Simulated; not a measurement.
Start of a relaxation of (GaSb)5/(InAs)4 zinc blende (111) superlattice on GaSb:

```
CELL_PARAMETERS angstrom
      4.39486     0.00000     0.00000
     -2.19743     3.80606     0.00000
      0.00000     0.00000    32.16350
ATOMIC_POSITIONS crystal
  Ga 0.00000 0.00000 0.00000
  Sb 0.00000 0.00000 0.08364
  Ga 0.33333 0.66667 0.11152
  Sb 0.33333 0.66667 0.19516
  Ga 0.66667 0.33333 0.22304
  Sb 0.66667 0.33333 0.30667
  Ga 0.00000 0.00000 0.33455
  Sb 0.00000 0.00000 0.41819
  Ga 0.33333 0.66667 0.44607
  Sb 0.33333 0.66667 0.52971
  In 0.66667 0.33333 0.55747
  As 0.66667 0.33333 0.64043
  In 0.00000 0.00000 0.66808
  As 0.00000 0.00000 0.75103
  In 0.33333 0.66667 0.77868
  As 0.33333 0.66667 0.86163
  In 0.66667 0.33333 0.88928
  As 0.66667 0.33333 0.97224
```

Computed with PBE (plane waves to 420 eV, PAW). Spin–orbit coupling is left out. Its k-point mesh 9×9×1, Fermi–Dirac width 0.01 eV.

Held fixed: cell quantities a, b, angles; free forces relaxed under 0.02 eV/Å.

Q: What does it relax into, and how much energy is released?

A: The energy falls by 0.197 eV, and the end has space group P3m1, which the start had and the run cannot lower.

```
CELL_PARAMETERS angstrom
      4.39486     0.00000     0.00000
     -2.19743     3.80606     0.00000
      0.00000     0.00000    32.24608
ATOMIC_POSITIONS crystal
  Ga 0.00000 0.00000 0.99771
  Sb 0.00000 0.00000 0.08154
  Ga 0.33333 0.66667 0.10905
  Sb 0.33333 0.66667 0.19256
  Ga 0.66667 0.33333 0.22025
  Sb 0.66667 0.33333 0.30375
  Ga 0.00000 0.00000 0.33155
  Sb 0.00000 0.00000 0.41504
  Ga 0.33333 0.66667 0.44285
  Sb 0.33333 0.66667 0.52591
  In 0.66667 0.33333 0.56156
  As 0.66667 0.33333 0.64404
  In 0.00000 0.00000 0.67161
  As 0.00000 0.00000 0.75453
  In 0.33333 0.66667 0.78207
  As 0.33333 0.66667 0.86499
  In 0.66667 0.33333 0.89247
  As 0.66667 0.33333 0.97588
```
